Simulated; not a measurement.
# Step by step: energy of the reaction between neutral defects in TaC (rock salt, Fm-3m)

This concerns the energy of the reaction between neutral defects in TaC (rock salt, Fm-3m). Reaction: 1/2 cell B + 16 TaC (rock salt) → cell A. The sign is products less reactants.

A: a supercell of 64 sites of TaC (rock salt, Fm-3m) with four empty C sites amid 6 Ta; the closest two of these centres are 5.5 Å apart, the farthest 5.5 Å; spin state with PBE: run without spin.

B: a supercell of 64 sites of TaC (rock salt, Fm-3m) with eight empty C sites amid 6 Ta; the closest two of these centres are 3.2 Å apart, the farthest 6.3 Å; spin state with PBE: run without spin.

Method: PAW, neutral cells at 0 K with nuclei at rest, on structures from PBE. The program runs with its PAW set soft_1. Other levels take these structures. The lattices are those relaxed with PBE, so at other levels the solids can be strained, which adds to the spread. Larger cells are relaxed from a start prepared with the learned potential CHGNet, on a coarser mesh till forces fall under 0.03 eV/Å, which some starts already meet. A dispersion term (D3(BJ), or D4 for r2SCAN) was computed beside these levels and is taken off wherever the name lacks it. Space groups of crystals are read within 0.01 Å. Spin-orbit coupling is left out. Cell A has symmetry P4₁32 within 0.02 Å and got no random move, so less symmetric positions, which may lie lower, weren't tried.

Total energies of the cells in eV, at zero smearing width. They compare only within one column; the weights balance every element.

| cell | atoms | weight | PBE | LDA |
|---|---|---|---|---|
| A: TaC:4 V_C | 60 | +1 | -324927.36538 | -316712.42060 |
| B: TaC:8 V_C | 56 | −1/2 | -323919.63697 | -315734.77826 |
| TaC (rock salt) | 64 | −1/2 | -325930.59775 | -317684.70786 |

PBE: (-324927.36538) − 1/2 × (-323919.63697) − 1/2 × (-325930.59775) = -2.248 eV.

LDA: (-316712.42060) − 1/2 × (-315734.77826) − 1/2 × (-317684.70786) = -2.678 eV.

What follows from the PBE value: Per mole of the reaction as written, -2.248 eV × 96.485 = -216.9 kJ.
